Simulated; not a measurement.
**Worked example: self-consistent single point of CuCl (F-43m, 2 atoms in the cell) in the unnamed code**

Method of the run: PBE, PAW files (plane waves; the unnamed code).

Input:

Unnamed-code input:
```yaml
crystal:
  lattice:
    - [0.000000, 2.756666, 2.756666]
    - [2.756666, 0.000000, 2.756666]
    - [2.756666, 2.756666, 0.000000]
  atoms:
    - { symbol: Cu, position_ang: [0.000000, 0.000000, 0.000000] }
    - { symbol: Cl, position_ang: [1.378333, 1.378333, 1.378333] }
basis:
  ecutwfc: 420.0
kpoints:
  mp_grid: { grid: [8, 8, 8] }
hamiltonian:
  xc: pbe
  pseudopotentials: { paw: { folder: ./paw }, kind: paw }
scf:
  occupations: { method: fermi_dirac, width: 0.02 }
output:
  forces: true
  eigenvalues: true
  stress: true
```

The program printed (abridged):

```
WARN dft: RAYON_NUM_THREADS=1 ignored (pool sized by the plan → 1); use --threads N
Pseudopotentials: kind: paw
Pseudopotential: Cu, paw, valence charge 19
Pseudopotential: Cl, paw, valence charge 7
Crystal: 2 atoms, lattice volume = 41.897 Å³
Basis set: ecut = 420 eV, 869 PW (Γ), exchange–correlation on 54×54×54 points (8 copies of the dense FFT grid, shifted against one another)
Bands: 17, of which v1, the nominal top of the filled ones, is band 13 counted from 1 (12 counted from 0)
Symmetry: 24 space group operations
Space group: F-43m (ITA 216), of the structure as read, at distance tolerance 3.5e-5 Å
k-points: 29 of 512 (time reversal used)
Initial density: superposition of atomic densities (chi_scale 0.1, normalization cell, long waves kept (reshape's long-wave potential 0.00 eV rms))
Initial wavefunctions: pseudopotential atomic-orbital guess
Eigensolver: davidson
Functional: x = pbe(κ = 0.804, μ = 0.2195149727645171), c = pbe(β = 0.06672455060314922)
SCF iter   1: F=—  HF=-7706.342346 eV  |F-HF|=—  |Δ(HF+E_count)|=         —  Δρ=1.02e-1  dr2=3.59e0  ethr=3.10e-3  ⟨swp⟩=5.2  Hψ=2690  notcnv=0
all-band conjugate gradients solve this SCF's bands
preconditioner: auto → none
SCF iter   2: F=—  HF=-7706.642229 eV  |F-HF|=—  |Δ(HF+E_count)|=   3.00e-1  Δρ=1.73e-1  dr2=7.46e0  ethr=3.10e-3  ⟨swp⟩=4.0  Hψ=1451  notcnv=0  recentre
preconditioner: auto → LDOS
SCF iter   3: F=—  HF=-7705.548951 eV  |F-HF|=—  |Δ(HF+E_count)|=    1.09e0  Δρ=4.25e-2  dr2=5.47e-1  ethr=3.10e-3  ⟨swp⟩=3.0  Hψ=1317  notcnv=0
SCF iter   4: F=—  HF=-7705.416833 eV  |F-HF|=—  |Δ(HF+E_count)|=   1.32e-1  Δρ=4.64e-3  dr2=7.63e-3  ethr=2.10e-3  ⟨swp⟩=2.0  Hψ=972  notcnv=0
SCF iter   5: F=—  HF=-7705.445400 eV  |F-HF|=—  |Δ(HF+E_count)|=   2.86e-2  Δρ=1.78e-2  dr2=1.01e-1  ethr=2.94e-5  ⟨swp⟩=3.0  Hψ=1302  notcnv=0
SCF iter   6: F=—  HF=-7705.424722 eV  |F-HF|=—  |Δ(HF+E_count)|=   2.07e-2  Δρ=1.16e-3  dr2=3.14e-4  ethr=2.94e-5  ⟨swp⟩=3.1  Hψ=1204  notcnv=0
SCF iter   7: F=—  HF=-7705.424708 eV  |F-HF|=—  |Δ(HF+E_count)|=   1.47e-5  Δρ=7.62e-4  dr2=1.95e-4  ethr=1.21e-6  ⟨swp⟩=2.3  Hψ=937  notcnv=0
SCF iter   8: F=—  HF=-7705.424681 eV  |F-HF|=—  |Δ(HF+E_count)|=   2.68e-5  Δρ=3.70e-4  dr2=4.68e-5  ethr=7.48e-7  ⟨swp⟩=1.2  Hψ=509  notcnv=0
SCF iter   9: F=—  HF=-7705.424662 eV  |F-HF|=—  |Δ(HF+E_count)|=   1.87e-5  Δρ=1.22e-4  dr2=4.75e-6  ethr=1.80e-7  ⟨swp⟩=2.1  Hψ=592  notcnv=0
SCF iter  10: F=-7705.424661 eV  HF=-7705.424661 eV  |F-HF|=6.17e-8  |Δ(HF+E_count)|=   8.35e-7  Δρ=1.45e-5  dr2=6.07e-8  ethr=3.85e-10  ⟨swp⟩=4.1  Hψ=2155  notcnv=0
SCF 1 converged in 10 iterations: F = -7705.424661 eV  dr2 = 6.07e-8
SCF converged after 10 iterations
Free energy (F): -7705.424661 eV
Harris-Foulkes:  -7705.424661 eV  (|F-HF|=6.17e-8)
Internal energy: -7705.424661 eV  (E = F + TS)
E sigma→0 (E₀):  -7705.424661 eV
Entropy (-TS):   -0.000000 eV (-0.000 meV/atom)
Fermi energy:    6.768735 eV
--- Per-component energies (eV) ---
  E_band       = -535.826000
  E_kinetic    = 411.368544
  E_local      = -6407.137140  (includes V_loc(G=0)·N_el)
  E_nonlocal   = 939.296467
  E_hartree    = 2743.548485
  E_xc         = -173.273756
  E_vxc        = -201.351631  (∫ρ·V_xc dr)
  E_paw        = -2485.852389  (= ΣΔE_a)
  E_vpaw       = -765.125989  (= ΣTr[D̂ρ^β])
  E_aug_tail   = 0.001167  (compensation charges beyond the density's cutoff)
  E_ewald      = -2733.376039
  E_smearing   = -0.000000  (= −TS)
  E_closure    = -0.000000  (closes the sum)
  Σ components = -7705.424661   (vs F -7705.424661, Δ=0.00e0)
--- Forces (eV/Å), atoms counted from 1 ---
  atom   1  Cu    -0.00000000     0.00000000     0.00000000
  atom   2  Cl    -0.00000000    -0.00000000    -0.00000000
  max |Σ_I F_I| component: 1.67e-16 eV/Å
--- Stress (GPa, compression-positive) ---
       -2.131793       0.000000      -0.000000
        0.000000      -2.131793       0.000000
       -0.000000       0.000000      -2.131793
  P = ⅓ Tr σ = -2.1318 GPa (-21.318 kbar)
  The stress holds the Pulay correction. Without it, at fixed plane waves, as pw.x and ABINIT print it: P = -2.2307 GPa
--- Band table (eV; the first three rows and the last of 29) ---
  k-point 0: bands = ["-104.3622", "-61.7916", "-61.7916", "-61.7916", "-10.2193", "1.8345", "1.8345", "1.8345", "5.2218", "5.2218", "6.5350", "6.5350", "6.5350", "6.9758", "13.1946", "13.1946", "13.1946"]
  k-point 1: bands = ["-104.3621", "-61.7916", "-61.7916", "-61.7916", "-10.1662", "1.5447", "1.8366", "1.8366", "5.2141", "5.2141", "6.1998", "6.4717", "6.4717", "7.6135", "12.8424", "13.3793", "13.3793"]
  k-point 2: bands = ["-104.3620", "-61.7917", "-61.7916", "-61.7916", "-10.0338", "0.9444", "1.8395", "1.8395", "5.2151", "5.2151", "5.7935", "6.3118", "6.3118", "8.5851", "12.4770", "13.6634", "13.6634"]
  k-point 28: bands = ["-104.3619", "-61.7918", "-61.7917", "-61.7917", "-9.7097", "0.7422", "1.0626", "1.6173", "5.0672", "5.1396", "5.3758", "5.5486", "5.8506", "11.4584", "11.5587", "13.7856", "14.2686"]
```

The run converged in 10 iterations.

The starting cell has typed, rounded lattice constants, without a prior relaxation at this level. Its lattice was rescaled by a random factor within 2.5 % of one. The unnamed code's pressure includes its estimate of the finite-basis (Pulay) stress.
